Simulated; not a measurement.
GaN under load (space group P6_3mc), PBEsol, rigid bands. Condition of this run: biaxial strain xx = yy = -3 %, z clamped. Band gap 2.12 eV, N_c = 2.21e18 cm⁻³ and N_v = 8.25e19 cm⁻³ at 300 K, conductivity masses along y (a = (3.09, 0.00, 0.00) Å; b = (-1.54, 2.67, 0.00) Å; c = (0.00, 0.00, 5.19) Å) of 0.219 mₑ (electrons) and 1.09 mₑ (holes). Take k_BT = 0.02585 eV.

Problem. Find the intrinsic carrier density and the intrinsic Fermi level.

Solution. n_i = √(N_c N_v) exp(−E_g/2k_BT) = 1.35e19 × exp(−41.00) = 2.1e1 cm⁻³. The level lies (k_BT/2) ln(N_v/N_c) = 47 meV from mid-gap (positive towards the conduction band). Each 0.1 eV added to the gap lowers n_i by a factor of 6.9.

Problem. What built-in voltage has an abrupt junction with N_A = 1e16 and N_D = 1e17 cm⁻³, all dopants ionised?

Solution. V_bi = E_g/e − (k_BT/e) ln(N_c N_v/(N_A N_D)) = 2.12 − 0.02585 × 12.11 = 1.81 V, for the computed gap.

Problem. What thermal injection velocity √(2k_BT/πm) limits a ballistic channel along the direction named?

Solution. 1.15e7 cm/s for electrons and 5.15e6 cm/s for holes, a ratio of √(m_h/m_e) = 2.23, for dilute carriers.

Rigid bands with the computed gap; masses take one relaxation time for all states. Spin-orbit coupling is left out; where it splits the top of the valence band, N_v and the p-type Seebeck coefficient come out somewhat high without it.
